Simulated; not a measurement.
## PbS: Pb interstitial (started 2.09 Å from the nearest host atom), symmetric start

The reference is a 24-atom supercell of PbS in the rock salt structure (space group Fm-3m, No. 225; a = 5.903 Å) at its relaxed geometry.

The change: a neutral Pb interstitial (started 2.09 Å from the nearest host atom), symmetric start, atoms relaxed at fixed cell. It starts at the centre of a square of two S and two Pb atoms, not at the roomier tetrahedral site.

Level of theory: PBEsol (PAW; 420 eV plane waves; scalar-relativistic without spin-orbit coupling). Settings: 4×3×4 k-points, 0.01 eV Fermi–Dirac smearing.

* **Pressure**: 4.7 GPa (base 0.0 GPa)
* **Gap of the supercell**: zero (base 0.19 eV)
* **Largest displacement of a host atom from its site in the perfect cell**: 0.84 Å
* **Final site of the added atom**: 4 S at 2.63–3.36 Å (square planar), counting S neighbours only; two host Pb atoms are also nearer than the farthest of these S

In so small a cell the defect repeats every few ångströms: this is an ordered compound, not a dilute defect. A case with no gap was solved on a k-mesh chosen for an insulator, which is coarse for it. The defect started on the symmetric site and kept its symmetry, so it may sit on a saddle. Spin-orbit coupling, missing from the scalar runs, can matter with Pb. Seeded moments were not kept for Pb interstitial (started 2.09 Å from the nearest host atom). The defect cell is spin-polarised and ends with 0.0 μB. A zero or small gap of PbS can be the functional's error rather than a property of the material.
